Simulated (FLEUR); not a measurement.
**Several settings converged on Ti (P-3m1, 2 atoms in the cell)**

```
CELL_PARAMETERS angstrom
      1.46762    -2.54200     0.00000
      1.46762     2.54200     0.00000
      0.00000     0.00000     4.65660
ATOMIC_POSITIONS crystal
  Ti 0.33333 0.66667 0.26074
  Ti 0.66667 0.33333 0.75000
```

Base method: LDA (Vosko-Wilk-Nusair), all-electron FLAPW (FLEUR), scalar-relativistic valence run with FLEUR.

Base settings: Kmax = 4 1/bohr; GmaxXC = 16 1/bohr; xcFunctional = vwn; jspins = 1; l_soc = F; mode = hist; fermiSmearingEnergy = 0.00367493 Htr; mesh (inpgen div1-3) = 6 6 3; inpgen gamma flag = true; Gmax = 16 1/bohr.

**The k-point mesh at a smearing width of 0.02 eV**

In this ladder: fermiSmearingEnergy = 0.00073499 Htr. Moved along: kpt_gamma.

Only quantities that move along the ladder and can be compared are tabulated.

```csv
kpt_div,free energy less the last step's (meV/atom),largest difference of a force vector from the last step's (eV/Å)
5 5 3,-0.01,0.054
6 6 3,17.65,0.012
7 7 4,-0.31,0.005
10 10 5,-0.25,0.002
14 14 8,-0.60,0.004
21 21 12,0.07,0.003
25 25 14,0.00,0.000
```

Coarsest kpt_div that holds the forces within 0.02 eV/Å of the last step, with all finer ones: 6 6 3; the step before is off by 0.054 eV/Å.

Coarsest kpt_div that holds the free energy within 0.5 meV/atom of the last step, with all finer ones: 21 21 12; the step before is off by 0.60 meV/atom.

**The width of Fermi-Dirac smearing**

In this ladder: kpt_div = 10 10 5.

Narrow widths need finer meshes than wide ones, so the last steps can hold mesh noise.

Only quantities that move along the ladder and can be compared are tabulated; pressure and forces are left out, as mesh noise rules them at narrow widths.

| fermiSmearingEnergy | free energy less the last step's (meV/atom) | energy extrapolated to zero width less the last step's (meV/atom) |
|---|---|---|
| 0.0367493 Htr | -2322.88 | -218.75 |
| 0.0183747 Htr | -593.44 | 15.64 |
| 0.0110248 Htr | -188.05 | 18.25 |
| 0.00367493 Htr | 0.00 | 0.00 |

Widest fermiSmearingEnergy that holds the energy extrapolated to zero width within 2 meV/atom: not settled: the last two steps still differ by 18 meV/atom, over half the tolerance, so the ladder does not show it.

Widest fermiSmearingEnergy that holds the free energy within 5 meV/atom: not settled: the last two steps still differ by 190 meV/atom, over half the tolerance, so the ladder does not show it.

The extrapolation to zero width removes most of the smearing's effect on the energy.

On the base run: the starting cell has typed, rounded lattice constants, without a prior relaxation at this level. Its lattice was rescaled by up to half a per cent. One atom was moved a little off its site on purpose. Spin polarisation is off. Values depend on the basis (sphere radii, cutoffs, local orbitals), which need not be converged.

Left out of this page: 1 run of the series outside the window shown, repeating another row's setting, or not comparable.
